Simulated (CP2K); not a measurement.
**Several settings converged on the (111) slab of HfO2 (cut from a parent of space group no. 225; 6 atoms in the cell)**

```xyz
6
Lattice="3.5813 0.0000 0.0000 1.7907 3.1015 0.0000 0.0000 0.0000 18.3862" Properties=species:S:1:pos:R:3 pbc="T T T"
Hf     3.5813     2.0677     7.7310
Hf     0.0000     0.0000    10.6551
O      1.7907     1.0338     7.0000
O      0.0000     0.0000     8.4620
O      3.5813     2.0677     9.9241
O      1.7907     1.0338    11.3862
```

Base method: PBE, GPW, DZVP-MOLOPT-SR-GTH basis, GTH-PBE potentials (GTH_POTENTIALS) in CP2K.

Base settings: CUTOFF = 500 Ry; REL_CUTOFF = 50 Ry; SMEAR/METHOD = FERMI_DIRAC; ELECTRONIC_TEMPERATURE = 232.09 K; KPOINTS/SCHEME = MONKHORST-PACK 4 4 1; GAMMA_CENTERED = T; XC_FUNCTIONAL = PBE; Hf/BASIS_SET = DZVP-MOLOPT-SR-GTH-q12; Hf/POTENTIAL = GTH-PBE-q12; O/BASIS_SET = DZVP-MOLOPT-SR-GTH-q6.

Core times come from one kind of shared machine, to one figure; runs under 30 s give none.

**The vacuum**

The mesh stays at the base's, so the ladder's end is converged at best in this setting alone.

Only quantities that move along the ladder and can be compared are tabulated; forces are left out, as grid noise moves with the cell. The free energies carry such noise too: the jumps at 12 and 25 Å, of under 1 meV/atom, are no effect of the vacuum.

| vacuum between outermost atoms (Å) | free energy less the last step's (meV/atom) | gap on the mesh (eV) | core time / last (rough) |
|---|---|---|---|
| 3.0 | 0.45 | 4.022 | 0.5 |
| 4.0 | -5.79 | 4.345 | 0.5 |
| 5.0 | -3.06 | 4.367 | 0.4 |
| 6.0 | -0.50 | 4.367 | 0.4 |
| 7.0 | -0.35 | 4.366 | 0.4 |
| 8.0 | -0.17 | 4.366 | – |
| 10.0 | 0.01 | 4.365 | 0.4 |
| 12.0 | 0.51 | 4.365 | – |
| 14.0 | 0.03 | 4.365 | 0.5 |
| 17.0 | -0.01 | 4.365 | 0.5 |
| 20.0 | -0.01 | 4.365 | 0.6 |
| 25.0 | -0.83 | 4.366 | 0.7 |
| 30.0 | 0.00 | 4.365 | 1 |

Smallest vacuum between outermost atoms (Å) that holds the gap on the mesh within 0.05 eV of the last step, with all finer ones: 4.0; the step before is off by 0.34 eV.

Smallest vacuum between outermost atoms (Å) that holds the free energy within 5 meV/atom of the last step, with all finer ones: 5.0, at about 0.4 of the last step's time; the step before is off by 5.8 meV/atom.

**The cutoff of the density grid**

The mesh stays at the base's, so the ladder's end is converged at best in this setting alone.

Only quantities that move along the ladder and can be compared are tabulated.

| CUTOFF | free energy less the last step's (meV/atom) | largest difference of a force vector from the last step's (eV/Å) | core time / last (rough) |
|---|---|---|---|
| 250 Ry | -4.43 | 0.246 | – |
| 350 Ry | -1.67 | 0.152 | 0.5 |
| 420 Ry | -1.16 | 0.087 | 0.5 |
| 500 Ry | -0.14 | 0.088 | 0.6 |
| 600 Ry | -0.01 | 0.042 | 0.6 |
| 750 Ry | -0.02 | 0.024 | 0.7 |
| 1000 Ry | 0.00 | 0.000 | 1 |

Coarsest CUTOFF that holds the forces within 0.02 eV/Å: not settled: the last two steps still differ by 0.024 eV/Å, over half the tolerance, so the ladder does not show it.

Coarsest CUTOFF that holds the free energy within 1 meV/atom of the last step, with all finer ones: 500 Ry; the step before is off by 1.2 meV/atom.

On the base run: the starting cell has typed, rounded lattice constants, without a prior relaxation at this level. The slab is cut from that crystal, and its faces are unrelaxed. Its lattice was rescaled by up to half a per cent. Spin-orbit coupling is off. Spin polarisation is off, though cut faces can carry moments; a gap of a slab can lie between surface states. Values carry the incompleteness of an atom-centred basis. In the base run, forces exceed 1 eV/Å.

Left out of this page: 1 run of the series unsound by tests on forces, stress, charge or solver warnings.
